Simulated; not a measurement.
**Response to strain in SiO2**

Consider SiO2 in the rutile structure (space group P4_2/mnm, No. 136; a = 4.195 Å, c = 2.678 Å).

Strains are applied to the cell and any free atomic positions relax.

Method: Kohn–Sham DFT with the PBEsol functional, run with PAW and 420 eV plane waves, without spin-orbit coupling.

```tsv
case	width of the top valence band	band gap	volume per atom
base	2.67 eV	5.35 eV	7.85 Å³
isotropic strain +0.60 %	2.62 eV	5.07 eV	8.00 Å³
isotropic strain +1.20 %	2.56 eV	4.79 eV	8.14 Å³
isotropic strain +1.80 %	2.50 eV	4.52 eV	8.29 Å³
isotropic strain +2.40 %	2.45 eV	4.25 eV	8.43 Å³
isotropic strain +3.00 %	2.40 eV	4.00 eV	8.58 Å³
```

No phonon test of stability was made.
